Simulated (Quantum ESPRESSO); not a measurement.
## σxx against uniaxial strain in fcc Pt (space group 225): C11 (Quantum ESPRESSO, PBE)

```xyz
1
Lattice="0.0000 1.9880 1.9880 1.9582 0.0000 1.9880 1.9582 1.9880 0.0000" Properties=species:S:1:pos:R:3 pbc="T T T"
Pt     0.0000     0.0000     0.0000
```

Method of the run: PBE, PSlibrary PAW (PBE) pseudopotentials (plane waves; Quantum ESPRESSO). Settings: ecutwfc = 58 Ry; ecutrho = 580 Ry; occupations = smearing; smearing = fermi-dirac; degauss = 0.0036749 Ry; potentials = {Pt: Pt.pbe-n-kjpaw_psl.1.0.0.UPF}; K_POINTS = automatic 38 38 38 0 0 0; conv_thr = 1e-10 Ry; mixing_beta = 0.7. The cell above is the first row's. The rows stretch one cube axis (x) by the strain ε and hold the other two. Stress is positive in tension. In all rows the k mesh is held.

```
ε (%)  σxx (GPa)
-----  ---------
-1.5       -4.79
-1.0       -3.13
-0.5       -1.53
0.0         0.02
0.5         1.53
1.0         2.99
1.5         4.41
2.0            ?
```

Fit σxx of the 7 rows that show it with a parabola. Least squares gives σxx = 0.023 + 3.0643·ε - 0.0943·ε². Residuals (row less fit): -0.004, 0.006, 0.003, -0.003, -0.002, -0.003, 0.003; standard error 0.005 (degrees of freedom: 4). The slope at ε = 0, 3.0643 GPa per cent, gives C11 ≈ 100 × 3.0643 = 306 GPa, for the static lattice.

### Question
What does the fit predict for σxx at ε = 2.0, and how far is the calculated value from it?

### Answer
σxx = 0.023 + 3.0643 × 2.0 - 0.0943 × 2.0² = 5.774 GPa. The calculation gives 5.78 GPa, 0.006 GPa above the prediction (0.1 % of the range of σxx in the table). The row lies outside the fitted rows, so this is an extrapolation. From the scatter of the fitted rows alone, a prediction at this place has a standard error of 0.009 GPa, so the miss is 0.7 times that.

Carrying the step between the two nearest rows on in a straight line would have given 5.83, off by 0.05; series whose last step already gives the withheld value aren't shown. The reference cell has the volume at which an earlier scan in this program and functional put its minimum by a fit. The unstrained cell stands at a pressure of -0.02 GPa, and the constants belong to that pressure. Spin polarisation is off. Spin-orbit coupling is off. Without a gap such slopes are sensitive to mesh and smearing. Cutoffs and mesh are single choices, not tested for convergence of this quantity. Series with a scatter that would blur these digits, or in which a gap closes, are not shown. Strain series were run only where this level's volume lies within 10 % of a first guess from the measured size.
